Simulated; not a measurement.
The parent structure is Sc in the hcp (Mg type) structure (space group P6_3/mmc, No. 194; a = 3.3179 Å, c = 5.1860 Å; relaxed with 0.1 eV smearing). Axes: x lies along a and z along c of the hexagonal cell.

Calculations: PBE, spin-orbit coupling left out.

Perturbation: biaxial strain +0.50 %, plane normal [001], relaxed out of plane (Cartesian); in-plane vectors clamped, the third vector and the atoms free.

**Question.** Estimate the effect on the out-of-plane strain.

**Answer.** The out-of-plane strain is -0.28 %.

**Question.** What happens to the in-plane stress?

**Answer.** The mean in-plane stress (compression positive) is -0.6 GPa.

Whether these cells are dynamically stable was not tested. All final runs are without spin polarisation.
